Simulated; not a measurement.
Phonon-limited resistivity of AuIn2 (Fm-3m) against temperature in μΩ·cm, the program with PBEsol, DFPT electron-phonon coupling, linearised Boltzmann equation, harmonic crystal at a fixed cell.

| T | ρ |
|---|---|
| 50 K | 0.84 |
| 77 K | … |
| 100 K | 2.3 |
| 150 K | 3.8 |
| 200 K | 5.2 |
| 250 K | … |
| 273 K | … |
| 300 K | 7.9 |

### Question
Fill in the missing entries.

### Answer

- 77 K, ρ: 1.66
- 250 K, ρ: 6.5
- 273 K, ρ: 7.2

A metal at this level (no band gap). Only scattering by harmonic phonons is included (no impurities, grain boundaries, electron-electron scattering or thermal expansion). Spin-orbit coupling is left out, which matters with elements this heavy. The run warned that the eigensolver left some states short of its tolerance. Halving the electron mesh (24x24x24) moves the resistivity by up to 8 %. Smearing 0.20 eV; phonons on a 4x4x4 q mesh, which this run doesn't test and which matters most at low temperature.

Formula and space group known from diffraction (Crystallography Open Database), not checked to be the room-temperature form: AuIn2 (Fm-3m).
